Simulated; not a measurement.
## Stackings of PtS2 on HfS2

Shifts are of the upper layer in fractions of its own cell; each row is held in its registry by symmetry or ends near it. The vacuum step is the top level less the bottom one. Sheets (HfS2 octahedral (1T); PtS2 octahedral (1T); layers strained to one cell).

Method: PBE+D3(BJ) (plane waves to 420 eV, PAW). Scalar-relativistic, without spin–orbit coupling; PBE gaps are too small against experiment. A dipole correction is on.

```json
[
 {"registry and contact": "antiparallel, no shift; facing S atop S", "space group": "P3m1", "spacing (Å)": "3.44", "energy over the lowest (meV/Å²)": "9.7", "vacuum step (eV)": "-0.15", "PBE gap (eV)": "1.18"},
 {"registry and contact": "antiparallel, shifted by (1/3,2/3); facing atoms over hollows or bridges", "space group": "P3m1", "spacing (Å)": "2.86", "energy over the lowest (meV/Å²)": "1.9", "vacuum step (eV)": "+0.05", "PBE gap (eV)": "0.99"},
 {"registry and contact": "antiparallel, shifted by (2/3,1/3); facing atoms over hollows or bridges", "space group": "P3m1", "spacing (Å)": "2.85", "energy over the lowest (meV/Å²)": "2.3", "vacuum step (eV)": "+0.20", "PBE gap (eV)": "0.85"},
 {"registry and contact": "parallel, no shift; facing atoms over hollows or bridges", "space group": "P3m1", "spacing (Å)": "2.72", "energy over the lowest (meV/Å²)": "0.0", "vacuum step (eV)": "+0.14", "PBE gap (eV)": "0.84"},
 {"registry and contact": "parallel, shifted by (1/3,2/3); facing atoms over hollows or bridges", "space group": "P3m1", "spacing (Å)": "2.93", "energy over the lowest (meV/Å²)": "___", "vacuum step (eV)": "0.00", "PBE gap (eV)": "1.06"},
 {"registry and contact": "parallel, shifted by (2/3,1/3); facing S atop S", "space group": "P3m1", "spacing (Å)": "3.44", "energy over the lowest (meV/Å²)": "9.8", "vacuum step (eV)": "-0.11", "PBE gap (eV)": "1.15"}
]
```

Fill in the missing entries.


- parallel, shifted by (1/3,2/3); facing atoms over hollows or bridges, energy over the lowest (meV/Å²): 3.1
